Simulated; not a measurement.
Cell and atoms of molten Si24O24S24: The frame is taken from the liquid, at a set temperature of 2200 K (mean kinetic temperature of the stretch 2169 K), run with the CHGNet potential and a short-range wall. O atoms were pushed apart under 1.9 Å during the dynamics, to hinder bonds among them. The volume is set by the preparation, not predicted. It is a model cell: composition and starting density were chosen by hand, and all elements were melted together. Levels lie close to the Fermi energy in this frame, and no moments were tried. The stretch lasted under a few ps.

```xyz
72
Lattice="11.3056 0.0000 0.0000 0.0000 11.3056 0.0000 0.0000 0.0000 11.3056" Properties=species:S:1:pos:R:3 pbc="T T T"
Si    10.1792     3.7325     3.4461
Si     0.0279     9.4037     3.4098
Si     0.5817     6.4815     4.2330
Si     3.5265     2.6174     4.4358
Si     3.0012     3.0203     1.5026
Si     1.8154     6.3702     7.0543
Si     8.0905     3.5848     5.4635
Si     1.5054     0.0410     5.5242
Si     2.1798    10.1747     8.5853
Si     7.6106     8.0752     0.2019
Si     9.4234     1.0827     7.3116
Si     4.3220     1.6803     7.8098
Si     1.0479     9.5194     0.6971
Si     4.8087     6.6820     6.8109
Si     1.8211     4.6143     2.9938
Si    10.1427     9.9298     9.7559
Si     0.4522     1.4425     2.2767
Si     3.7459     4.2528     7.4163
Si     6.4993     1.1906     5.9932
Si     5.9734     4.0993     0.6438
Si     2.1561     7.3809    10.5212
Si     6.2147     6.8942     3.6931
Si     4.5201     6.7426     0.4585
Si     8.9567    10.5462     1.5987
O      3.1318     6.7237     6.2975
O      0.7936     6.3661     5.9104
O      0.4965     3.1669     2.7487
O     10.5449    10.2351     0.1350
O      0.4322    10.1694     9.6820
O      2.7809     1.0223     4.6415
O      5.5851     0.7449     7.1571
O      9.0792     2.6444     4.2714
O      9.5984     9.5290     2.9237
O      2.2690     4.7012     8.0577
O      4.4057     3.2484     8.7167
O      4.0800     2.5366     2.9844
O      6.7630     2.5987     5.2187
O      3.8771     2.6732     6.3430
O      4.2833     3.3531     0.2796
O      5.0327     5.1184     7.1478
O      0.2423     7.9923     4.0693
O      3.2692     5.9160    10.6106
O     10.9986     5.1505     4.2064
O      1.8940     6.0706     3.4823
O      1.1694     9.9059     2.3302
O      2.4279     3.8535     4.4755
O      0.5670    10.8985     4.2290
O      2.3232     4.7505     1.3506
S      2.1692     1.4727     0.6969
S      6.8496    10.0265     0.1152
S      7.9821     7.3084     2.3051
S      6.5519     6.2406    10.5110
S      0.7146     7.0825     8.7449
S      2.3785     9.7510     6.6986
S      0.7474     7.5705     0.9361
S      6.1141     8.5911     6.2372
S      0.2158     1.5421     6.3451
S      4.9055     8.0325     8.2278
S      6.4507    10.3041     2.2231
S      2.7212     1.0148     8.9000
S      9.2179     7.9613    10.2567
S      3.3605     8.9367     0.1128
S      8.7631     3.2042     7.6322
S      9.0967     0.3845     9.5634
S      7.5256     5.7132     5.2299
S      8.1731    11.1945     6.0414
S      4.8538     8.2089     4.3542
S      6.9322     1.9265    10.7902
S      9.0363     3.6982     1.7312
S      9.8090     1.2965     1.5176
S      5.1131     5.8643     2.3411
S      6.6457     2.1430     1.4564
```

Method: PBE, scalar-relativistic without spin-orbit coupling (plane waves to 420 eV, PAW). Sampling: the zone centre alone; Fermi-Dirac width 0.1 eV; no spin polarisation. One k-point is coarse where levels lie close to the Fermi energy, as here: forces can move by some tenths of an eV/Å on a denser mesh.

Problem. What static pressure (without the ions' kinetic part) does the frame have on this sampling and cutoff?

Solution. 0.27 GPa

Problem. Give the forces on the atoms.

Solution. 
```
atom     Fx     Fy     Fz
----  -----  -----  -----
Si1   -0.34   0.27  -0.67
Si2   -1.84   5.17  -0.95
Si3   -0.69  -0.73   4.83
Si4   -3.45  -3.62   3.91
Si5    5.96   3.59  -2.31
Si6   -0.58  -2.64   4.60
Si7    0.78  -1.07  -0.58
Si8    0.73   2.19  -2.39
Si9   -1.07   0.41   5.44
Si10  -1.13  -2.32   1.30
Si11   0.93   0.46   0.79
Si12  -0.05   2.91   0.65
Si13  -0.51   3.05  -0.85
Si14  -0.58   2.03  -1.86
Si15   0.61  -4.57  -1.10
Si16   0.96   0.13   3.09
Si17   1.60  -0.68   0.06
Si18  -1.73  -5.22   4.11
Si19   2.09  -0.80  -4.05
Si20  -1.91  -2.32  -0.79
Si21   0.42  -2.72  -0.16
Si22   3.45   0.19  -1.02
Si23  -0.58   0.20  -3.39
Si24   1.32  -1.32   1.24
O25    4.19   0.12  -0.48
O26   -2.24   0.25  -2.37
O27   -0.84   1.41   1.43
O28   -0.73  -1.04   3.38
O29    3.34  -0.49  -4.17
O30   -0.86   0.32   1.24
O31   -3.27   0.74   3.86
O32    1.54   3.41   2.14
O33    3.20   1.22  -0.33
O34    1.37   2.11  -3.86
O35   -0.18  -1.98  -3.31
O36    0.24   0.98  -2.90
O37   -0.58   0.53   0.90
O38   -0.01   1.88  -0.49
O39    0.46   1.06   2.54
O40    1.36   1.07  -1.31
O41   -0.78   0.78   0.07
O42   -0.11   3.93   1.45
O43   -2.59  -2.78  -2.04
O44    1.26   3.32  -0.25
O45   -0.64  -0.70  -1.79
O46    0.17   0.60  -1.38
O47   -1.27  -2.68   1.55
O48   -0.43  -3.25   3.59
S49   -2.27  -2.38  -0.53
S50   -0.70   0.44   0.54
S51   -0.36   0.18  -0.26
S52   -1.10   0.82   1.17
S53    1.18   0.60   0.82
S54   -0.25  -0.35  -4.50
S55   -0.82  -4.02  -1.32
S56   -1.07  -1.63   0.20
S57   -0.67   0.23   1.14
S58    0.73   1.84   3.24
S59    1.18   0.43  -0.84
S60   -0.43  -0.73   0.18
S61    1.21  -0.53  -1.93
S62    0.30   0.11  -0.28
S63   -0.21  -0.67  -1.59
S64   -0.55   1.26  -2.35
S65    0.17  -0.36   0.10
S66    0.38   0.14  -0.03
S67   -0.52   1.01  -0.58
S68   -0.32   0.87  -0.12
S69   -0.05   2.49  -0.58
S70   -1.39  -0.31   0.01
S71   -1.93  -2.60  -0.41
S72    0.46  -0.21   0.56
```
(forces in eV/Å)
